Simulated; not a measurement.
Given:

```yaml
crystal:
  lattice:
    - [4.33441, 0.00000, 0.00000]
    - [2.16720, 3.75371, 0.00000]
    - [2.16720, -1.25124, 3.67660]
  atoms:
    - { symbol: Hg, position: [0.00594, 0.99703, 0.99109] }
    - { symbol: Se, position: [0.49406, 0.75297, 0.25891] }
```

No spin polarisation.

Method: PBE (plane waves to 420 eV, PAW, spin-orbit coupling left out). k-mesh 13×13×13 (Γ-centred); smearing 0.05 eV (Fermi–Dirac).

**Question.** Predict the space group and pressure.

**Answer.** The space group comes out as R3m (No. 160) and the pressure (mean of the normal stresses, compression positive) comes out as 1.1 GPa.

The cells carry an imposed strain or load. No phonon test of stability was made. All final runs are without spin polarisation. The cell was made from HgSe in the zinc blende structure (space group F-43m, No. 216) by this change: biaxial strain −2.08 %, plane normal [111], relaxed out of plane.

The program is a quantum-chemistry and plane-wave code.
